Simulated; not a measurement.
**A computed series for Li: response to strain**

Base system: Li in the bcc (W type) structure (space group Im-3m, No. 229; a = 3.434 Å; relaxed with 0.1 eV smearing).

Strains are applied to the cell and any free atomic positions relax.

Calculations: DFT with PBEsol, PAW potentials and a 420 eV plane-wave cutoff, without spin-orbit coupling.

Notes on the quantities. energy relative to the base: free energy F.

```csv
variant,volume per atom,pressure,energy relative to the base
base,20.25 Å³,0.0 GPa,0 meV/atom
isotropic strain −3.00 %,18.48 Å³,1.5 GPa,+7.6 meV/atom
isotropic strain −2.50 %,18.77 Å³,1.2 GPa,+5.2 meV/atom
isotropic strain −2.00 %,19.06 Å³,0.9 GPa,+3.3 meV/atom
isotropic strain −1.50 %,19.35 Å³,…,…
isotropic strain −1.00 %,19.65 Å³,0.4 GPa,+0.8 meV/atom
isotropic strain +1.00 %,20.87 Å³,-0.4 GPa,+0.7 meV/atom
isotropic strain +1.50 %,21.18 Å³,-0.6 GPa,+1.7 meV/atom
isotropic strain +2.50 %,21.81 Å³,-0.9 GPa,+4.5 meV/atom
isotropic strain +3.00 %,22.13 Å³,-1.0 GPa,+6.5 meV/atom
```

Some entries are withheld; estimate them.


- isotropic strain −1.50 %, pressure: 0.7 GPa
- isotropic strain −1.50 %, energy relative to the base: +1.8 meV/atom

Stability against distortions was not tested.
